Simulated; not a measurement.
# ZrC: response to strain

Start from ZrC in the rock salt structure (space group Fm-3m, No. 225; relaxed with 0.1 eV smearing).

```
ZrC
1.0
    0.00000     2.35441     2.35441
    2.35441     0.00000     2.35441
    2.35441     2.35441     0.00000
Zr C
1 1
Direct
  0.00000   0.00000   0.00000
  0.50000   0.50000   0.50000
```

Cartesian axes are those of the cell as printed.

Strains are applied to the cell and any free atomic positions relax.

Level of theory: PBE (PAW, without spin-orbit coupling).

Notes on the quantities. energy relative to the base: free energy F; pressure: mean of the normal stresses, compression positive.

```json
[
 {"change": "base", "energy relative to the base": "0 meV/atom", "pressure": "0.0 GPa"},
 {"change": "tensor shear ε_xy = +1.14 %", "energy relative to the base": "+3.2 meV/atom", "pressure": "0.0 GPa"},
 {"change": "tensor shear ε_xy = +0.86 %", "energy relative to the base": "+1.8 meV/atom", "pressure": "0.0 GPa"},
 {"change": "tensor shear ε_xy = +1.43 %", "energy relative to the base": "+5.1 meV/atom", "pressure": "0.0 GPa"},
 {"change": "tensor shear ε_xy = +2.00 %", "energy relative to the base": "(withheld)", "pressure": "0.1 GPa"},
 {"change": "tensor shear ε_xy = +0.57 %", "energy relative to the base": "+0.8 meV/atom", "pressure": "0.0 GPa"},
 {"change": "tensor shear ε_xy = +1.71 %", "energy relative to the base": "+7.3 meV/atom", "pressure": "0.1 GPa"},
 {"change": "tensor shear ε_xy = +0.29 %", "energy relative to the base": "+0.2 meV/atom", "pressure": "0.0 GPa"}
]
```

Complete the table.


- tensor shear ε_xy = +2.00 %, energy relative to the base: +10 meV/atom

Whether these cells are dynamically stable was not tested. The final runs are not spin-polarised.
